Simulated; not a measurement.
Cubic perovskite RbZnF₃ was calculated with HSE06 (plane waves, PAW).

Settings: plane-wave cutoff 460 eV, 6×6×6 k mesh, Fermi–Dirac smearing 0.01 eV, scalar-relativistic PAW data made under PBE.

Cell (measured lattice):

```yaml
crystal:
  lattice:
    - [4.12200, 0.00000, 0.00000]
    - [0.00000, 4.12200, 0.00000]
    - [0.00000, 0.00000, 4.12200]
  atoms:
    - { symbol: Rb, position: [0.00000, 0.00000, 0.00000] }
    - { symbol: Zn, position: [0.50000, 0.50000, 0.50000] }
    - { symbol: F, position: [0.50000, 0.00000, 0.50000] }
    - { symbol: F, position: [0.00000, 0.50000, 0.50000] }
    - { symbol: F, position: [0.50000, 0.50000, 0.00000] }
```

### Question
Estimate the band gap and smallest direct gap on the k points sampled that the calculation returns.

### Answer

- band gap: 6.31 eV (on the SCF k mesh)
- smallest direct gap on the k points sampled: 7.59 eV

Note: cell and atoms aren't relaxed at this level (pressure 1.0 GPa).

Spin–orbit coupling is not included.

Static lattice: no zero-point or thermal effects.

The result took roughly 2.3 core-minutes.

The program is a first-principles code.
